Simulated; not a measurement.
# Pulling apart rock-salt AgCl on a (110) plane

A periodic column of 14 atoms of rock-salt AgCl on a (110) plane, 13.9 Å high with a cross-section of 22.25 Å², is opened rigidly by δ between two planes (AgCl and AgCl) that lie 1.98 Å apart in the crystal; no atom relaxes. E is the energy per area over the closed crystal. It reaches 0.60 J/m² at δ = 3.5 Å and 0.612 J/m² at 7 Å, which is taken as W, the work of separation into unrelaxed faces. Rose's binding relation, made for metals, has E = W·[1 - (1 + t)·exp(-t)] with t = δ/λ, so each row gives a t, and t should be a line through zero in δ. At large t a small error in W moves t much: 1 % in W is about 0.05 at t = 3. Calculation: PBE (plane waves to 420 eV, PAW). All rows share a 7×5×2 k mesh and Fermi-Dirac smearing of 0.05 eV (energies taken to zero smearing), without spin polarisation or spin-orbit coupling.

| δ (Å) | t | E (J/m²) |
|---|---|---|
| 0.30 | 0.53 | 0.060 |
| 0.45 | 0.80 | 0.117 |
| 0.60 | 1.08 | 0.179 |
| 0.80 | 1.45 | 0.260 |
| 1.00 | 1.82 | 0.332 |
| 1.70 | ? | ? |

Task: Fit t against δ with a straight line, and predict the withheld value at δ = 1.70.

Result: With u = δ - 0.63, the rows have u = -0.33000, -0.18000, -0.03000, 0.17000, 0.37000. Means: u 0, t 1.136. About the means, the sum of products is 0.56860 and the sum of squares of u is 0.30800; the slope is their ratio. Least squares gives t = 1.136 + 1.846·u. Residuals (row less fit): 0.003, -0.004, -0.001, 0.000, 0.001; standard error 0.003 (degrees of freedom: 3). The slope gives λ = 0.54 Å, and the line's value at δ = 0 is -0.03, where the relation has zero. The relation's largest opening stress is W/(e·λ) = 0.612/(2.718 × 0.54) × 10 = 4 GPa; the steepest step between computed openings has 4 GPa. At the withheld row, u = 1.07000, so t = 1.136 + 1.846 × 1.07000 = 3.111. The calculation gives 3.08, 0.031 below the prediction. The row lies outside the fitted rows, so this is an extrapolation.

 Openings of 0.15, 1.3, 2.2 and 2.8 Å were run too and aren't shown. Only series are tabulated where E rises all the way to W of 0.6 J/m² or more and the shown t lie near a line through zero, so the table doesn't show how often the relation holds.

In energy, the predicted t means E = 0.612 × [1 - (1 + 3.11)·exp(-3.11)] = 0.50 J/m², against 0.50 J/m² from the run.

Each row is one calculation, so residuals can be the form's limits or numerical noise.
